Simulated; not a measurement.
Consider the following.

```xyz
2
Lattice="4.5172 0.0000 0.0000 2.2586 3.9120 0.0000 2.2586 -1.3040 3.9263" Properties=species:S:1:pos:R:3 pbc="T T T"
Te     4.5172     2.6080     1.0294
Cd     0.0000     0.0000    -0.0479
```

No spin polarisation.

Computed with PBE, no spin-orbit coupling, earlier PAW set. k-mesh 9×9×9 (Γ-centred); smearing 0.05 eV (Fermi–Dirac).

### Question
What valence-band top at Γ (three highest levels, from the VBM) does the calculation give?

### Answer
0.00, 0.00, -0.38 eV.

### Question
What is the computed gap character?

### Answer
Direct at Γ.

### Question
What is the computed electron mass?

### Answer
0.061 mₑ out of plane, 0.058 mₑ in plane (at Γ).

### Question
Predict the mean in-plane stress (compression positive).

### Answer
+2.4 GPa.

Spin-orbit coupling, missing from the scalar runs, can matter with Te. The cells carry an imposed strain or load. Effective masses come from finite differences of ±0.01 Å⁻¹. Whether these cells are dynamically stable was not tested. The cell was made from CdTe in the zinc blende structure (space group F-43m, No. 216) by this change: biaxial strain −3.48 %, plane normal [111], relaxed out of plane.
